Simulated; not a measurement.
AlFe in the CsCl type structure (space group Pm-3m, No. 221; ferromagnetic)

```yaml
crystal:
  lattice:
    - [2.84538, 0.00000, 0.00000]
    - [0.00000, 2.84538, 0.00000]
    - [0.00000, 0.00000, 2.84538]
  atoms:
    - { symbol: Al, position: [0.00000, 0.00000, 0.00000] }
    - { symbol: Fe, position: [0.50000, 0.50000, 0.50000] }
```

The values are results of DFT with PBEsol, PAW potentials and a 420 eV plane-wave cutoff, no SOC, not measurements. Γ-centred 16×16×16 mesh, Fermi–Dirac width 0.05 eV.

```yaml
volume_per_atom: 11.52 Å³
density: 5.97 g/cm³
band_gap: zero
magnetic_state: ferromagnetic
total_energy: -2487.047 eV/atom (σ→0; compares only within this code and set-up)
```

The magnetic state is the one reached from the starting moments; the real material's order can differ, and small cells can't hold many antiferromagnetic ones. Whether these cells are dynamically stable was not tested.
